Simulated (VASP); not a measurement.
**Sr: energy against strain**

Sr (fcc, Fm-3m, 54.500 Å³/atom and stress up to 0.01 GPa in the relaxed cell, cube axes along x, y and z) under an equal strain ε along x and y, with z held. PBE in VASP (plane waves, PAW), 480 eV, 12×12×12 Γ-centred mesh, Gaussian smearing 0.05 eV.

Here s stands for strain and y for E less E0.

```csv
strain (%),E less E0 (meV/atom)
-1.50,1.90
-1.00,0.81
-0.50,0.19
0.00,0.00
0.50,0.23
1.00,0.87
1.50,1.88
3.00,?
```

Question: Using a parabola, estimate the missing y at s = 3.00 from the other rows, showing the fit.

Answer: Least squares gives y = 0.000 + 0.0071·s + 0.8400·s². Residuals (row less fit): 0.021, -0.023, -0.016, 0.000, 0.016, 0.023, -0.021; standard error 0.025 (degrees of freedom: 4). Twice the quadratic coefficient over the volume, 2 × 0.8400 meV × 10⁴ × 0.1602 / 54.500 Å³, is the elastic constants 2(C11 + C12) = about 49 GPa. At the withheld row, y = 0.000 + 0.0071 × 3.0 + 0.8400 × 3.0² = 7.581 meV/atom. The calculation gives 6.98 meV/atom, 0.601 meV/atom below the prediction (8.6 % of the range of y in the table). The row lies outside the fitted rows, so this is an extrapolation. From the scatter of the fitted rows alone, a prediction at this place has a standard error of 0.094 meV/atom, so the miss is 6.4 times that.

A polynomial of degree 3 through the 12 other runs of the series gives 6.97 there, so most of the miss is curvature that the fit leaves out. In a metal these values are sensitive to mesh and smearing; energies are taken to zero smearing, stresses follow the free energy. Rows are the converged runs of the series near zero and its far end, less any whose ions stayed unrelaxed beside relaxed ones; series whose fitted rows scatter by over a few per cent of the range, as at a crossing or softening among them, aren't shown in this form. Most that stay on the fit to the last digits aren't either.
